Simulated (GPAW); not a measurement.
GPAW 25.7.0, DFT, PBE, plane waves, PAW datasets of gpaw-data 1.0.1: Li3Bi (from the phase in space group 225, mp-23222), 4 atoms. Basis and mesh were picked for this test and aren't claimed converged.

| Property | Value |
|---|---|
| cell | 4.73, 4.73, 4.73 Å; 60, 60, 60° |
| task | scf |
| mode.name | pw |
| mode.ecut | 350 eV |
| xc | PBE |
| k mesh | 6×6×6 |
| kpts.gamma | true |
| occupations.name | fermi-dirac |
| occupations.width | 0.1 eV |
| convergence.density (electrons an electron) | 1e-05 |
| maxiter | 150 |
| parallel.kpt | 2 |
| parallel.band | 1 |
| parallel.domain | 1 |
| parallel.sl_auto | false |
| parallel.augment_grids | true |
| eigensolver.name | dav (default) |
| eigensolver.niter | 2 (default) |
| mixer.method | separate (default) |
| convergence.eigenstates (eV² an electron) | 4e-08 (default) |
| convergence.energy (eV an electron) | 0.0005 (default) |
| k-points after symmetry | 16 |
| bands | 15 |
| electrons | 18 |
| plane waves | 1139 |
| coarse grid | 21*21*21 |
| symmetry operations | 48 |

One run each.

All on 2 ranks. Base settings, kept where nothing else is said: mixer.beta = 0.05 (default), mixer.nmaxold = 5 (default), mixer.weight = 50 (default), mixer.backend = pulay (default). The settings tried:
- mixer.beta = 0.1, mixer.nmaxold = 10
- mixer.backend = broyden
- mixer.backend = fft
- mixer.beta = 0.3, mixer.nmaxold = 3, mixer.weight = 1
- mixer.beta = 0.4, mixer.nmaxold = 8, mixer.weight = 1
- mixer.beta = 0.1, mixer.nmaxold = 1
- mixer.beta = 0.6, mixer.nmaxold = 8, mixer.weight = 1
- mixer.beta = 0.4, mixer.nmaxold = 8, mixer.backend = broyden
- mixer.beta = 0.2, mixer.nmaxold = 8, mixer.weight = 10
- mixer.beta = 0.2, mixer.backend = broyden
- mixer.beta = 0.1
- mixer.beta = 0.2
- the base settings
- mixer.beta = 0.2, mixer.backend = fft

Which settings need the fewest SCF iterations, which the most, and do any fail to converge?

Fewest SCF iterations, with those close behind: mixer.beta = 0.6, mixer.nmaxold = 8, mixer.weight = 1 (10); mixer.beta = 0.4, mixer.nmaxold = 8, mixer.weight = 1 (10); mixer.beta = 0.4, mixer.nmaxold = 8, mixer.backend = broyden (13); mixer.beta = 0.2, mixer.backend = fft (13). Most among those that reach the base run's result: mixer.beta = 0.1, mixer.nmaxold = 1 (93). All converged.

```csv
setting,SCF iterations,end
"mixer.beta = 0.6, mixer.nmaxold = 8, mixer.weight = 1",10,converged
"mixer.beta = 0.4, mixer.nmaxold = 8, mixer.weight = 1",10,converged
"mixer.beta = 0.4, mixer.nmaxold = 8, mixer.backend = broyden",13,converged
"mixer.beta = 0.2, mixer.backend = fft",13,converged
"mixer.beta = 0.3, mixer.nmaxold = 3, mixer.weight = 1",14,converged
mixer.beta = 0.2,15,converged
"mixer.beta = 0.2, mixer.nmaxold = 8, mixer.weight = 10",16,converged
"mixer.beta = 0.1, mixer.nmaxold = 10",17,converged
"mixer.beta = 0.2, mixer.backend = broyden",18,converged
mixer.beta = 0.1,18,converged
the base settings,22,converged
mixer.backend = fft,28,converged
mixer.backend = broyden,48,converged
"mixer.beta = 0.1, mixer.nmaxold = 1",93,converged
```
